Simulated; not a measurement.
**Hypothetical P6_3/mmc PbS, thickness series**

Consider PbS (space group P6_3/mmc, No. 194; a = 4.951 Å, c = 5.916 Å; a hypothetical phase, not in the database extracts checked). Axes: x lies along a and z along c of the hexagonal cell.

Free-standing slabs (4 atom(s) a layer) normal to the y axis with 15 Å of vacuum; in-plane cell held at bulk.

The values are results of PBEsol (PAW, spin-orbit coupling left out), not measurements.

Computed cases, in order: 1 layer; 2 layers; 3 layers; 4 layers.

### Question
Between which two neighbouring cases does the gap turn between direct and indirect?

### Answer
Between 1 layer (1.58 eV, direct at Y–Γ (17 % along)) and 2 layers (0.94 eV, indirect, Y → X). The whole series: 1 layer: 1.58 eV, direct at Y–Γ (17 % along); 2 layers: 0.94 eV, indirect, Y → X; 3 layers: 0.74 eV, indirect, k = (0.286, -1/2, 0) in the run's primitive reciprocal basis → Y; 4 layers: 0.65 eV, indirect, X–S (60 % along) → X.

Spin-orbit coupling, missing from the scalar runs, can matter with Pb. Stability against distortions was not tested. The base started in P6_3mc and relaxed to P6_3/mmc at this level. Labels are those of the standard path for the cell's own space group, which is Pmmn for 1 and 3 layers and Pmma for 2 and 4. The two settings swap the in-plane axes, so Y in the odd slabs and X in the even ones are the same direction (along the bulk c axis).
